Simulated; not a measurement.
V_O+V_O in metastable alpha cristobalite (start: the O site; O 2.64 Å away; 96-site cell, 2×2×2 shifted sampling). Computed with PBE, PAW (plane waves to 420 eV). Total energies of the localised charge states, counted from that of charge +2, and their image corrections (point charge with alignment); the host's valence-band maximum lies at 0.895 eV on the cells' energy zero and its gap is 5.51 eV.

```csv
charge,moment (μB),E − E(first) (eV),correction (eV)
+2,not spin-polarised,0.000,1.215
+1,1.0,2.891,0.263
0,not spin-polarised,4.759,0.000
```

Problem. Derive the transition levels above the valence-band maximum and say which of them are thermodynamic.

Solution. A level is the Fermi energy at which two charges have equal formation energy: ε(q/q′) = [E(q′) + corr(q′) − E(q) − corr(q)] / (q − q′) − E_VBM.
ε(+2/+1) = [(2.891 + 0.263) − (0.000 + 1.215)] / 1 − 0.895 = 1.04 eV
ε(+1/0) = [(4.759 + 0.000) − (2.891 + 0.263)] / 1 − 0.895 = 0.71 eV
Charge +1 lies above the lower envelope where its neighbours cross, so the level that counts is ε(+2/0) = [(4.759 + 0.000) − (0.000 + 1.215)] / 2 − 0.895 = 0.88 eV.
Thermodynamic levels at least 0.1 eV inside the gap: (+2/0) at 0.88 eV. Corrections reach 1.21 eV, so the outer levels may be off by several tenths of an eV. Charges with a result: +2, +1, 0. Others weren't obtained, and one of them could lie lower, also by skipping a charge. The geometries come from one start. Flagged in the runs: a host whose relaxation on this sampling wasn't shown to rest, a strain field that reaches the edge of the cell.
